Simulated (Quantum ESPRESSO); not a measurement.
A user runs Quantum ESPRESSO on AuAl2 (P1, 3 atoms in the cell) and asks whether the run is sound. The aim is a self-consistent single point with DFT, PBE, plane waves, GBRV 1.5 ultrasoft (PBE) pseudopotentials.

Cell that was meant: a = 4.2426 Å, b = 4.2426 Å, c = 4.2426 Å, α = 60.00°, β = 60.00°, γ = 60.00°.

Part of the input:

```fortran
   ecutrho = 320
   occupations = 'smearing'
   smearing = 'fermi-dirac'
   degauss = 0.1
/
&electrons
   conv_thr = 1.0e-11
```

Output, abridged:

```
     G-vector sticks info
     --------------------
     sticks:   dense  smooth     PW     G-vecs:    dense   smooth      PW
   [... lines left out ...]
         3        Au     tau(   3) = (   0.0005247   0.0348957  -0.0196774  )

     number of k points=   365  Fermi-Dirac smearing, width (Ry)=  0.1000

     Number of k-points >= 100: set verbosity='high' to print them.

     Dense  grid:    35149 G-vectors     FFT dimensions: (  45,  45,  45)

     Smooth grid:    12387 G-vectors     FFT dimensions: (  36,  36,  36)

     Initial potential from superposition of free atoms

     starting charge      16.9949, renormalised to      17.0000
     Self-consistent Calculation

     iteration #  1     ecut=    40.00 Ry     beta= 0.70

     total energy              =    -128.40935060 Ry
     estimated scf accuracy    <       0.48939623 Ry

     iteration #  2     ecut=    40.00 Ry     beta= 0.70

     total energy              =    -128.55320983 Ry
     estimated scf accuracy    <       0.90331318 Ry

     iteration #  3     ecut=    40.00 Ry     beta= 0.70

     total energy              =    -128.68482857 Ry
     estimated scf accuracy    <       0.01296330 Ry

   [... 11 blocks of this kind left out ...]

     iteration # 15     ecut=    40.00 Ry     beta= 0.70

     total energy              =    -128.69296036 Ry
     estimated scf accuracy    <          2.8E-11 Ry

     iteration # 16     ecut=    40.00 Ry     beta= 0.70
     End of self-consistent calculation

     Number of k-points >= 100: set verbosity='high' to print the bands.

     the Fermi energy is     9.8400 ev

!    total energy              =    -128.69296036 Ry
     estimated scf accuracy    <          2.4E-13 Ry
     smearing contrib. (-TS)   =      -0.48430109 Ry
     internal energy E=F+TS    =    -128.20865927 Ry

     convergence has been achieved in  16 iterations

     Forces acting on atoms (cartesian axes, Ry/au):

     atom    1 type  1   force =    -0.00884545    0.03148945   -0.00827679
     atom    2 type  1   force =     0.02324971    0.03875684   -0.03464886
     atom    3 type  2   force =    -0.01440425   -0.07024629    0.04292565

     Total force =     0.106612     Total SCF correction =     0.000001

          total   stress  (Ry/bohr**3)                   (kbar)     P=      155.26
   0.00113052   0.00015228  -0.00004168          166.31       22.40       -6.13
   0.00015228   0.00095988  -0.00015002           22.40      141.20      -22.07
  -0.00004168  -0.00015002   0.00107597           -6.13      -22.07      158.28

   JOB DONE.
```

Question: Is this run sound? If not, what is wrong?

Answer: The run is not sound. The fault is a smearing width that is far too large. A width of many tenths of an electronvolt moves electrons far across the Fermi level or the gap, and the free energy and its derivatives carry a large smearing term. To fix it, use a width small against the gap or band features. The run converged in 16 iterations without an error; against the sound input the free energy falls by 985 meV/atom, the pressure goes from 6.26 to 15.53 GPa and the largest force goes from 2.310 to 2.149 eV/Å.

An input that runs soundly differs in these lines (not the only fix; some lines may just follow from the change or write a value another way):
```diff
-   degauss = 0.1
+   degauss = 0.0073499
```

With that input, the run converged in 17 iterations: free energy E − TS -1748.0030 eV; Fermi level (on the code's own zero) 9.70 eV; pressure 6.26 GPa; largest force (vector length) 2.310 eV/Å (DFT, PBE, plane waves, GBRV 1.5 ultrasoft (PBE) pseudopotentials).

On the sound input: the starting cell has typed, rounded lattice constants, without a prior relaxation at this level. Its atoms were displaced at random from the sites of space group no. 225. With a pressure of about 6 GPa the cell is away from its equilibrium volume at this level. Forces in this geometry exceed 1 eV/Å.
